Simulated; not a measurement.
Start of a relaxation of hcp Ti (0 0 1) on silicon (1 1 1), Ga on 2 of 4 substrate sites at each interface (film strained to the substrate, faces as cut), prepared with a machine-learned potential:

```xyz
68
Lattice="7.7357 0.0000 -0.0066 3.8679 6.6994 -0.0062 -0.6683 1.1043 25.5682" Properties=species:S:1:pos:R:3 pbc="T T T"
Ga     2.9992     1.1587     0.9035
Ga     6.3053     1.3444     0.8677
Si     4.8064     4.1363     0.7325
Si     7.3690     3.7675     0.7658
Si     2.3948     0.8376     3.2326
Si     6.2572     0.8467     3.2328
Si     4.3428     4.1720     3.0746
Si     8.1257     4.1491     3.0180
Si    10.0979     5.2615     3.7908
Si     6.2563     5.2871     3.9337
Si     8.1961     1.9675     3.9612
Si     4.3197     1.9684     3.9811
Si    10.1204     5.2939     6.2515
Si     6.2582     5.2938     6.3009
Si     8.1936     1.9608     6.3199
Si     4.3226     1.9588     6.3344
Si     6.2606     3.0734     7.1062
Si     2.3896     3.0782     7.1119
Si     8.1931     6.4103     7.0838
Si     4.3214     6.4114     7.0814
Si     6.2661     3.0684     9.4671
Si     2.3964     3.0651     9.4831
Si     8.1960     6.4060     9.4593
Si     4.3330     6.4070     9.4582
Si     2.3972     0.8263    10.2744
Si     6.2656     0.8313    10.2269
Si     4.3362     4.1779    10.2727
Si     8.1963     4.1771    10.2718
Si     2.4009     0.8263    12.6663
Si     6.2702     0.8376    12.5771
Si     4.3498     4.1665    12.6544
Si     8.1951     4.1674    12.6537
Si     2.4086     5.2937    13.3509
Si     6.2749     5.2931    13.4706
Si     0.4629     1.9393    13.4530
Si     4.3435     1.9355    13.4479
Ga     2.4289     6.1056    15.6348
Ga     6.3043     5.3224    15.9197
Si     0.1445     1.7467    15.7914
Si     4.6186     1.6865    15.7841
Ti     3.9078     6.7111    17.7000
Ti     8.6183     6.6717    17.6598
Ti     8.7187     3.9869    17.0437
Ti     6.1892     5.3022    18.3655
Ti     6.2534     2.5462    17.5776
Ti     3.8683     3.9050    17.0315
Ti     2.3513     1.4246    17.1470
Ti    10.2010     7.5215    19.9996
Ti     3.6119     1.8155    19.5106
Ti     8.1422     5.4715    20.0351
Ti     5.2203     6.8832    20.1936
Ti     5.7301     3.5759    20.1640
Ti     3.0314     4.6820    19.5003
Ti     0.7832     2.7325    19.4622
Ti     3.4959     6.0601    22.4638
Ti     8.5068     7.2060    22.1285
Ti     8.9087     4.1481    22.1535
Ti     6.3059     5.4549    22.1823
Ti     6.7451     2.2283    22.4864
Ti     3.8739     3.2736    21.9967
Ti     1.7725     1.5662    22.6588
Ti    10.4430     7.0537    24.8558
Ti     4.0192     1.6482    24.4618
Ti     8.0564     5.6037    24.3132
Ti     5.5055     6.8261    24.8386
Ti     5.4166     4.0298    24.2390
Ti     2.6660     4.1291    24.5155
Ti     0.2006     2.8367    24.8937
```

Method: PBE (plane waves to 420 eV, PAW). Spin–orbit coupling is left out; the runs are not spin-polarised. Its k-point mesh 4×4×1, Fermi–Dirac width 0.05 eV.

Held fixed: cell quantities a, b, gamma; free forces relaxed under 0.04 eV/Å.

Question: What does it relax into, and how much energy is released?

Answer: The energy falls by 3.164 eV, and the end has space group P1.

```xyz
68
Lattice="7.7357 -0.0001 -0.0223 3.8677 6.6987 -0.1035 -0.7199 0.7631 25.9518" Properties=species:S:1:pos:R:3 pbc="T T T"
Ga     2.4937     0.2435     1.0045
Ga     5.9919     1.4076     0.9903
Si     4.8677     4.2373     0.8404
Si     7.3005     3.8735     0.8863
Si     2.3199     0.7551     3.3474
Si     6.1384     0.7974     3.2990
Si     4.2922     4.1214     3.1659
Si     8.0178     4.0895     3.1560
Si    10.0177     5.2181     3.8117
Si     6.1649     5.2452     4.0807
Si     8.0958     1.8869     4.0441
Si     4.2326     1.9242     4.0932
Si    10.0381     5.2655     6.2294
Si     6.1739     5.2743     6.4162
Si     8.1156     1.9304     6.4186
Si     4.2334     1.9514     6.4556
Si     6.1839     3.0596     7.2075
Si     2.3006     3.0888     7.1910
Si     8.1338     6.3950     7.1024
Si     4.2154     6.3891     7.1234
Si     6.1830     3.1104     9.5641
Si     2.3118     3.1155     9.5568
Si     8.1368     6.4135     9.4764
Si     4.2309     6.4221     9.5039
Si     2.3272     0.8699    10.2883
Si     6.1773     0.8886    10.3254
Si     4.2457     4.2072    10.3820
Si     8.1211     4.2047    10.3734
Si     2.3385     0.8739    12.6447
Si     6.1721     0.9123    12.6692
Si     4.2615     4.2270    12.7785
Si     8.1327     4.2207    12.7680
Si     2.3337     5.4180    13.4292
Si     6.1994     5.3933    13.4500
Si     0.4066     1.9376    13.5169
Si     4.2385     1.9726    13.5751
Ga     2.0850     6.2478    15.6666
Ga     6.1182     6.0531    15.7593
Si     0.5629     1.4457    15.8433
Si     4.1498     1.4990    15.9268
Ti     3.6878     5.9042    17.7916
Ti     8.4940     6.6269    17.8166
Ti     9.0523     3.8129    17.5856
Ti     6.3616     4.7188    18.0416
Ti     6.7299     1.8832    17.8235
Ti     4.1303     2.9718    18.0300
Ti     2.0764     1.0617    17.8594
Ti    10.2421     7.0680    20.0844
Ti     3.6056     1.2530    20.1976
Ti     8.0714     5.1080    20.0906
Ti     5.2184     6.0826    20.1049
Ti     5.8327     3.1871    20.2454
Ti     2.9349     4.2269    20.0168
Ti     0.8209     2.3195    20.0050
Ti     3.5990     5.7738    22.5694
Ti     8.6587     6.7488    22.5189
Ti     9.0414     3.8583    22.4270
Ti     6.4288     4.9372    22.5255
Ti     6.9057     1.8929    22.5986
Ti     4.1136     2.9339    22.4869
Ti     1.9071     1.0436    22.5280
Ti    10.3183     7.0300    24.8889
Ti     3.6030     1.3673    24.7553
Ti     8.0768     5.2310    24.7463
Ti     5.3117     6.1893    24.7828
Ti     5.7583     3.3476    24.7398
Ti     2.9587     4.1332    24.6742
Ti     0.7970     2.3294    24.7507
```
